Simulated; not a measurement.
# fluorite-type CoSi2 (1 1 0) on cubic SrTiO3 (1 1 0) (film strained to the substrate, started from cuts of the bulks and a machine-learned relaxation; slabs Sr5Ti5O13 and Co6Si12, which can lie off the formulas)

A periodic stack without vacuum, fluorite-type CoSi2 (1 1 0) on cubic SrTiO3 (1 1 0) (film strained to the substrate, started from cuts of the bulks and a machine-learned relaxation; slabs Sr5Ti5O13 and Co6Si12, which can lie off the formulas): substrate slab Sr5Ti5O13, film Co6Si12, surface cells [[0, 1], [-1, 0]] and [[1, 0], [0, 1]], film strained by +3.9 and +3.9 %, outermost planes OSrTi/OSrTi and CoSi/CoSi as cut, which need not be the usual terminations and can put a slab off its formula.

The start was prepared with a machine-learned potential, and the result is one local minimum, with the in-plane cell held and forces under 0.04 eV/Å; the film can end far from its bulk form.

Method: PBE (plane waves to 420 eV, PAW). No spin–orbit coupling; the runs are not spin-polarised; PBE gaps are too small against experiment. Its k-point mesh 5×7×1, Fermi–Dirac width 0.05 eV.

- interface area: 21.9 Å²
- period: 24.66 Å
- heights between the nearest atoms of the two slabs at the two interfaces: 2.07 and 2.07 Å
- Si–Sr contacts across the interfaces within 1.22 times the sum of covalent radii: 8, mean 3.41 Å
- Co–Sr contacts across the interfaces within 1.22 times the sum of covalent radii: 4, mean 3.54 Å
- Co–Ti contacts across the interfaces within 1.22 times the sum of covalent radii: 4, mean 2.86 Å
- Si–Ti contacts across the interfaces within 1.22 times the sum of covalent radii: 4, mean 2.69 Å
- Co–O contacts are also present: at each interface a Co atom sits almost straight across from an O atom, and this is the shortest contact between the slabs

```yaml
crystal:
  lattice:
    - [5.56724, -0.00032, 0.05064]
    - [-0.00024, 3.93647, 0.05058]
    - [2.54637, 1.63149, 24.71007]
  atoms:
    - { symbol: Sr, position: [0.24223, 0.09321, 0.04810] }
    - { symbol: Ti, position: [0.74430, 0.59567, 0.04345] }
    - { symbol: O, position: [0.74344, 0.09527, 0.04414] }
    - { symbol: Sr, position: [0.68708, 0.03885, 0.15699] }
    - { symbol: Ti, position: [0.18767, 0.53951, 0.15604] }
    - { symbol: O, position: [0.97385, 0.56975, 0.09528] }
    - { symbol: O, position: [0.46392, 0.56962, 0.09559] }
    - { symbol: O, position: [0.18849, 0.04018, 0.15457] }
    - { symbol: Sr, position: [0.13179, 0.98384, 0.26790] }
    - { symbol: Ti, position: [0.63181, 0.48380, 0.26790] }
    - { symbol: O, position: [0.41066, 0.51220, 0.21073] }
    - { symbol: O, position: [0.90924, 0.51234, 0.21046] }
    - { symbol: O, position: [0.63194, 0.98371, 0.26789] }
    - { symbol: Sr, position: [0.57670, 0.92863, 0.37882] }
    - { symbol: Ti, position: [0.07617, 0.42812, 0.37975] }
    - { symbol: O, position: [0.85307, 0.45526, 0.32507] }
    - { symbol: O, position: [0.35452, 0.45517, 0.32526] }
    - { symbol: O, position: [0.07544, 0.92737, 0.38118] }
    - { symbol: Sr, position: [0.02225, 0.87442, 0.48769] }
    - { symbol: Ti, position: [0.51995, 0.37208, 0.49233] }
    - { symbol: O, position: [0.29083, 0.39796, 0.44038] }
    - { symbol: O, position: [0.80059, 0.39799, 0.44025] }
    - { symbol: O, position: [0.52042, 0.87247, 0.49164] }
    - { symbol: Co, position: [0.93714, 0.28914, 0.65847] }
    - { symbol: Co, position: [0.47806, 0.83011, 0.57641] }
    - { symbol: Co, position: [0.86367, 0.21522, 0.80544] }
    - { symbol: Co, position: [0.40117, 0.75289, 0.73034] }
    - { symbol: Co, position: [0.78707, 0.13774, 0.95936] }
    - { symbol: Co, position: [0.32784, 0.67874, 0.87726] }
    - { symbol: Si, position: [0.18736, 0.79069, 0.65523] }
    - { symbol: Si, position: [0.22103, 0.32551, 0.58552] }
    - { symbol: Si, position: [0.72603, 0.32554, 0.58551] }
    - { symbol: Si, position: [0.69004, 0.79070, 0.65526] }
    - { symbol: Si, position: [0.09965, 0.71570, 0.80434] }
    - { symbol: Si, position: [0.16517, 0.25237, 0.73142] }
    - { symbol: Si, position: [0.63616, 0.25237, 0.73139] }
    - { symbol: Si, position: [0.62887, 0.71572, 0.80436] }
    - { symbol: Si, position: [0.04399, 0.64234, 0.95024] }
    - { symbol: Si, position: [0.07758, 0.17721, 0.88053] }
    - { symbol: Si, position: [0.57492, 0.17719, 0.88054] }
    - { symbol: Si, position: [0.53872, 0.64230, 0.95026] }
```
